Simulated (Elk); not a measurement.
Elk run on LiZn (Fd-3m, 4 atoms in the cell): self-consistent single point.

Method of the run: PBEsol, all-electron FP-LAPW, Elk's shipped species files, default APW+lo basis (Elk).

The change in words: lattice scaled by 0.98. Reference geometry:
```xyz
4
Lattice="0.0000 3.0318 3.0318 3.0318 0.0000 3.0318 3.0318 3.0318 0.0000" Properties=species:S:1:pos:R:3 pbc="T T T"
Li     1.5159     1.5159     1.5159
Li     0.0000     0.0000     0.0000
Zn     4.5477     4.5477     4.5477
Zn     3.0318     3.0318     3.0318
```

Reference input (self-consistent single point, DFT, PBEsol, all-electron FP-LAPW, Elk's shipped species files, default APW+lo basis): xctype = 22; stype = 0; swidth = 0.00183747 Ha; ngridk = 8 8 8; maxscl = 100. This run's input differs from it in these lines:…

```diff
@@ -16,3 +16,3 @@
 scale
-  8.102480503
+  7.940429556
```

The program printed (abridged):

```
│ Self-consistent loop started │
│ Loop number : 1 │
 total energy                :     -3588.64755565
│ Loop number : 2 │
 total energy                :     -3589.37500052
RMS change in Kohn-Sham potential (target) :    25.78430324     (  0.1000000000E-05)
Absolute change in total energy (target)   :   0.7274448696     (  0.1000000000E-03)
│ Loop number : 3 │
 total energy                :     -3574.19632005
RMS change in Kohn-Sham potential (target) :    14.92907379     (  0.1000000000E-05)
Absolute change in total energy (target)   :    14.99681925     (  0.1000000000E-03)
│ Loop number : 4 │
   [... lines left out ...]
Absolute change in total energy (target)   :   0.4282382915E-03 (  0.1000000000E-03)
│ Loop number : 14 │
 total energy                :     -3604.45937066
RMS change in Kohn-Sham potential (target) :   0.7284941331E-05 (  0.1000000000E-05)
Absolute change in total energy (target)   :   0.6263314253E-04 (  0.1000000000E-03)
│ Loop number : 15 │
 total energy                :     -3604.45947316
RMS change in Kohn-Sham potential (target) :   0.9289402409E-06 (  0.1000000000E-05)
Absolute change in total energy (target)   :   0.8683672695E-04 (  0.1000000000E-03)
Convergence targets achieved

│ Loop number : 16 │

Energies :
 Fermi                       :     0.152394907268
 total energy                :     -3604.45946727

Density of states at Fermi energy :    6.585072180
 (states/Hartree/unit cell)

Estimated indirect band gap :   0.8924898785E-02
 from k-point     15 to k-point     24
Estimated direct band gap   :   0.3168557985E-01
 at k-point     24

Charges :
 core                        :    24.00000000
 valence                     :    42.00000000
 interstitial                :    3.578840254
 muffin-tins (core leakage)
  species :    1 (Li)
   atom    1                 :    2.204204186     (   0.000000000    )
   atom    2                 :    2.204204186     (   0.000000000    )
  species :    2 (Zn)
   atom    1                 :    29.00637569     (  0.8262731613E-04)
   atom    2                 :    29.00637569     (  0.8262731613E-04)
 total in muffin-tins        :    62.42115975
 total calculated charge     :    65.98248924
 total charge                :    66.00000000
 error                       :   0.1751075703E-01

│ Self-consistent loop stopped │
```

The run converged in 16 iterations. The count includes the last loop, which Elk runs after its targets are met. Against the reference run the total energy rises by 5.7 meV/atom.

The starting cell comes from a database of computed structures (which also holds hypothetical and non-ambient phases and stackings), without a prior relaxation at this level. For this run, on top of that: lattice scaled by 0.98. Values depend on the basis (sphere radii, cutoffs, local orbitals), which need not be converged. The log's line on a gap gives a spacing of levels on this mesh, which the program prints for metals too.
